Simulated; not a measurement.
Base system: InP in the zinc blende structure (space group F-43m, No. 216; a = 5.960 Å). Axes: x, y, z lie along the cube axes.

Calculations: PBE, no spin-orbit coupling.

A first run, uniaxial strain ε_yy = −1.15 %, gives secant values C11 ≈ 88 GPa and C12 ≈ 48 GPa from its stress. A second run applies isotropic strain +0.67 %.

Question: What does linear elasticity predict for the bulk modulus −ΔP/(ΔV/V₀) in the second run, and what does the run give?

Answer: Linear elasticity: (C11 + 2 C12)/3 = 61 GPa. The run gives 56 GPa; any difference comes from nonlinear terms at these strains and numerical noise.

Stability against distortions was not tested.
